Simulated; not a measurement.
Base system: AgBr in the rock salt structure (space group Fm-3m, No. 225; a = 5.785 Å). Axes: x, y, z lie along the cube axes.

Calculations: r2SCAN (PAW, without spin-orbit coupling).

A first run, uniaxial strain ε_yy = +0.97 %, gives secant values C11 ≈ 62 GPa and C12 ≈ 34 GPa from its stress. A second run applies isotropic strain +2.95 %.

### Question
What does linear elasticity predict for the bulk modulus −ΔP/(ΔV/V₀) in the second run, and what does the run give?

### Answer
Linear elasticity: (C11 + 2 C12)/3 = 43 GPa. The run gives 35 GPa; any difference comes from nonlinear terms at these strains and numerical noise.

No phonon test of stability was made.
